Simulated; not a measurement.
A stack in vacuum: Co-slab (four close-packed layers in hcp stacking, 1×1) on hBN (1×1), started at parallel, shifted by (2/3,1/3) (facing atoms over hollows or bridges; layers strained to one cell; started ferromagnetic); relaxed from a spacing of 2.1 Å in a fixed cell, with the lateral registry held by symmetry, so that it need not be a minimum against sliding.

All values below come from PBE+D3(BJ) (plane waves to 420 eV, PAW). Scalar-relativistic, without spin–orbit coupling. Its k-point mesh 21×21×1, Fermi–Dirac width 0.05 eV. A dipole correction is on.

**Question.** Predict its spacing, binding and band alignment.

**Answer.** The gap between facing atomic planes is 3.31 Å and the step of the vacuum level across the stack (top less bottom) is +0.78 eV. The in-plane strain of Co-slab against the same thin slab relaxed alone is +2.6 % and the interaction energy of the frozen layers is -25.5 meV/Å². The end of the far start of the same cell is spacing 3.32 Å, energy 0.0 meV/Å² against this one, the interaction energy without the D3 term at this geometry comes out as +4.3 meV/Å² and the work functions of the lower and upper faces comes out as 4.15 and 4.93 eV. The electron and hole barriers of hBN, by shifting the isolated sheet's edges rigidly with the potential inside it is 2.91 and 1.77 eV and the work function of the free Co-slab face is 4.91 eV. The electron barrier by the Schottky–Mott rule, from the layers frozen as in the stack is 3.81 eV.
